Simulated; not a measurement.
GaN (model structure, started from the alpha GeTe type, Fm-3m, No. 225, 2 atoms in the cell; like a known high-pressure phase) was calculated with PBEsol (PAW).

Run with plane-wave cutoff 500 eV, 16×16×16 k mesh, Fermi–Dirac smearing 0.05 eV, scalar-relativistic PAW data made under PBE.

Cell (relaxed at this level):

```yaml
crystal:
  lattice:
    - [1.49178, 0.86128, 2.43617]
    - [-1.49178, 0.86128, 2.43617]
    - [0.00000, -1.72256, 2.43617]
  atoms:
    - { symbol: Ga, position: [0.75000, 0.75000, 0.75000] }
    - { symbol: N, position: [0.25000, 0.25000, 0.25000] }
```

### Question
Give the computed band gap.

### Answer

- band gap: 0.55 eV (on the SCF k mesh)

Spin–orbit coupling is not included.

Computing time: around 2.5 core-minutes (rough).

A model structure was made by putting elements into a prototype or built by hand; it is no filed structure, need not be a known phase, and can be a saddle point held by its symmetry.

The program is an electronic-structure code.
